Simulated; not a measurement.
Step 3 of the relaxation of Si on the Al site (broken-bond start) in corundum, charge −1: positions (Å) and forces (eV/Å). These are PBE, PAW (plane waves to 420 eV) values and carry that method's errors. 2×2×2 Γ-centred k-points, no spin polarisation. The relaxation began with Si 0.95 Å off the Al site, one bond broken, and the other atoms on host sites, with small random moves. Other starts of this defect can end lower.

```
120
Lattice="9.6175 0.0000 0.0000 -4.8088 8.3290 0.0000 0.0000 0.0000 13.1251" Properties=species:S:1:pos:R:3:forces:R:3 pbc="T T T"
Si    -0.3254    -0.4577     2.2155    4.2400    8.6786   -9.4675
Al     0.0452     0.0654     4.6937    0.2352    0.5101    0.3129
Al    -0.0049     0.0024     8.5115    0.0642   -0.0038   -0.0067
Al    -0.0017    -0.0117    11.1895    0.0530    0.0851    0.3752
Al     0.0421     2.7718     0.2698   -0.0597   -0.6134    0.1246
Al    -0.0383     2.7955     4.1643    0.4580    0.2100   -0.2663
Al     0.0019     2.7876     6.8347    0.0058    0.0436    0.0032
Al     0.0055     2.7660    10.6978    0.0272    0.0000    0.1098
Al     2.3594     1.3703     2.4247   -1.2404   -0.5198   -0.2156
Al     2.4187     1.3925     6.3324    0.0082    0.0386   -0.0267
Al     2.3998     1.3897     9.0054    0.0712    0.0399   -0.0579
Al     2.4025     1.3974    12.8902   -0.8280   -0.0698    0.3771
O     -0.8483     1.3358     3.4617   -0.1591   -0.2474    0.1166
O     -1.6640     2.8873     9.8262    0.0194   -0.0301    0.0944
O     -0.7570     1.4842    12.0098    0.2413    0.1997   -0.0952
O     -1.4822     2.8180     5.5173   -0.1591    0.0180    0.1065
O      1.5448     0.0279     3.4968    0.2147    0.3112   -0.0087
O      0.7354     1.2736     9.8287   -0.0325   -0.0062    0.0579
O      0.7320     1.5534     5.5396    0.0528   -0.2004   -0.0388
O     -0.7330     4.0407    12.0169   -0.0065    0.0327    0.0047
O      1.6682     0.1170     7.6614   -0.0992    0.0025    0.1008
O      1.0299     1.5095     1.0498    0.4632    0.1715   -0.0950
O      1.4715     2.7950    11.9858    0.1653    0.0010   -0.1400
O      0.7329     4.0716     5.4864   -0.0008    0.0312   -0.0901
O      3.1389     0.0921     1.0999    0.0907   -0.2026   -0.0755
O      1.6761     2.6744     7.6677   -0.0241   -0.0465    0.0206
O      3.3387    -0.0084     9.8324   -0.0445    0.0339    0.0099
O      1.6632     2.9106     3.2983   -0.1514    0.0625    0.2111
O      3.8819     1.3967     7.6681   -0.0403    0.0307   -0.0350
O      3.1779     2.6671     1.1054    0.2724    0.3868   -0.1016
Al    -2.3954     4.1525     1.9179    0.0713    0.0133   -0.0784
Al    -2.4152     4.1686     4.6254   -0.0794   -0.0341   -0.0601
Al    -2.4036     4.1614     8.4995   -0.0771    0.0492   -0.0073
Al    -2.3895     4.1406    11.1634   -0.0874    0.0548    0.0057
Al    -2.3619     6.9134     0.2221   -0.5166    0.3216    0.1549
Al    -2.3942     6.9234     4.1420    0.1675    0.2507    0.1448
Al    -2.4122     6.9433     6.8219    0.1237    0.0151   -0.0197
Al    -2.4053     6.9279    10.6753   -0.1837   -0.0340    0.1419
Al     0.0088     5.5543     2.4256   -0.0807    0.0487   -0.0541
Al    -0.0094     5.5557     6.3269   -0.0111    0.0441    0.0434
Al     0.0005     5.5531     8.9971   -0.0052   -0.0119   -0.0179
Al    -0.0010     5.5376    12.8686    0.0151   -0.1251    0.1287
O     -3.1462     5.4511     3.2856   -0.1567   -0.1909   -0.0393
O     -4.0792     7.0529     9.8316    0.0554   -0.0249   -0.0441
O     -3.1278     5.6296    11.9484    0.1957   -0.0900   -0.1867
O     -3.8972     6.9264     5.5061   -0.0330    0.2305   -0.1606
O     -0.9417     4.1854     3.2941   -0.0138   -0.0491   -0.0300
O     -1.6667     5.4348     9.8200    0.0674   -0.0199   -0.0272
O     -1.6768     5.6627     5.4841   -0.0535    0.0778   -0.0862
O     -3.1396     8.2044    12.0048    0.2446   -0.0891    0.0116
O     -0.7389     4.2852     7.6639    0.0814   -0.0373   -0.0316
O     -1.4422     5.5333     1.0833   -0.0808   -0.1308   -0.0055
O     -0.9233     6.9183    12.0071   -0.0502    0.0836    0.0534
O     -1.6387     8.2104     5.5373    0.0156   -0.0498    0.0197
O      0.7395     4.2962     1.0908    0.1492    0.0990    0.0430
O     -0.7376     6.8226     7.6676   -0.0495   -0.0196   -0.0341
O      0.9288     4.1659     9.8268    0.0082    0.0001    0.0257
O     -0.7269     7.0493     3.2967   -0.0498   -0.0909   -0.0088
O      1.4720     5.5556     7.6560    0.0107    0.0172    0.0290
O      0.7178     6.8138     1.0849   -0.0080    0.0800   -0.0297
Al     4.7972     0.0030     1.9279    0.0883    0.1086    0.0143
Al     4.7873     0.0196     4.6222   -0.1498    0.0144   -0.0455
Al     4.8035    -0.0029     8.5044    0.0490    0.0347   -0.0470
Al     4.8007    -0.0061    11.1733    0.0932   -0.0158    0.0397
Al     4.7951     2.7518     0.2325   -0.0254   -0.0755    0.2603
Al     4.7962     2.7799     4.1132   -0.0203   -0.1237    0.0550
Al     4.8124     2.7839     6.8110   -0.0679   -0.0308   -0.0906
Al     4.8020     2.7687    10.6857    0.0673    0.0176   -0.0629
Al     7.2122     1.4030     2.4402    0.0807   -0.0745   -0.2093
Al     7.2089     1.3971     6.3164    0.0487    0.0227    0.0089
Al     7.2113     1.3830     8.9980   -0.0353    0.0232   -0.0105
Al     7.2044     1.4042    12.8686    0.0459   -0.4651    0.1727
O      4.0492     1.2791     3.2829    0.2718   -0.0145    0.1873
O      3.1446     2.8937     9.8285   -0.0056   -0.0615    0.0265
O      4.0516     1.4898    12.0180    0.1978   -0.0270   -0.1109
O      3.3355     2.7813     5.4757    0.0258   -0.0172   -0.0020
O      6.2651    -0.0055     3.3092    0.0320    0.1534   -0.0933
O      5.5402     1.2718     9.8339   -0.0221    0.0267    0.0402
O      5.5456     1.5075     5.4718   -0.0076    0.0488   -0.0222
O      4.0731     4.0303    12.0023   -0.0316    0.1025   -0.0045
O      6.4734     0.1216     7.6609   -0.0165   -0.0544    0.0274
O      5.7025     1.4098     1.0958   -0.2195    0.0254    0.0714
O      6.2743     2.7599    12.0106    0.0073    0.0875   -0.1280
O      5.5329     4.0544     5.4683    0.0278    0.0719    0.0335
O      7.7390     0.1384     1.0441   -0.3655   -0.5760    0.2405
O      6.4693     2.6628     7.6571    0.0674    0.0160    0.0163
O      8.1509    -0.0029     9.8359   -0.0982    0.0257   -0.1096
O      6.4575     2.9065     3.2774    0.0919    0.0438    0.0477
O      8.6800     1.3929     7.6633   -0.0042   -0.0524    0.0292
O      7.9672     2.6596     1.0817   -0.2074    0.1511    0.2728
Al     2.4018     4.1473     1.9363   -0.0539   -0.2671   -0.1119
Al     2.3971     4.1610     4.6199   -0.0960   -0.0652   -0.0151
Al     2.4070     4.1681     8.5009   -0.0283   -0.0029    0.0006
Al     2.3998     4.1665    11.1671   -0.0212   -0.0940    0.0303
Al     2.3700     6.9244     0.1964    0.1267    0.2996    0.2963
Al     2.3214     6.9410     4.1975   -0.2073   -0.1053    0.2581
Al     2.4063     6.9476     6.8320   -0.0605   -0.0458    0.1258
Al     2.4131     6.9435    10.6870   -0.1825    0.0868   -0.1253
Al     4.8445     5.4831     2.3617    0.5790   -1.5323   -0.4953
Al     4.7986     5.5602     6.3212   -0.0591   -0.2525    0.1011
Al     4.8124     5.5502     9.0021    0.0114   -0.0718   -0.0737
Al     4.8481     5.5030    12.8389   -0.0230    0.3533   -0.2014
O      1.6741     5.4579     3.2881   -0.0922   -0.0465    0.0243
O      0.7387     7.0531     9.8249    0.0332   -0.0425    0.0448
O      1.6593     5.6649    12.0115   -0.0243   -0.1223   -0.0116
O      0.9083     6.9593     5.4993    0.1031   -0.0966   -0.0990
O      3.8779     4.1778     3.2868    0.0561    0.1585   -0.0997
O      3.1369     5.4366     9.8330    0.0367    0.0192    0.0293
O      3.1236     5.6610     5.4851   -0.0538    0.0318   -0.0718
O      1.6531     8.2035    11.9912   -0.1647    0.1218   -0.1753
O      4.0723     4.2812     7.6528   -0.0176    0.0241    0.0240
O      3.3291     5.5210     1.0603    0.0403    0.2654    0.3146
O      3.8610     6.9245    12.0086    0.1274   -0.1311    0.0646
O      3.1387     8.1909     5.5102    0.1195    0.1422   -0.1158
O      5.5506     4.2083     1.0660    0.0959   -0.4838    0.2746
O      4.0669     6.8250     7.6682    0.0237    0.0282    0.0375
O      5.7407     4.1471     9.8246   -0.0514    0.0129   -0.0442
O      4.0080     7.0467     3.3243   -3.8786   -6.4967    8.0166
O      6.2759     5.5493     7.6576    0.0441   -0.0087    0.0642
O      5.6539     6.5749     0.9683    0.1946   -0.3977    0.1402
```

The cell's energy here lies 2.89 eV above the relaxed end, reached after 12 steps.
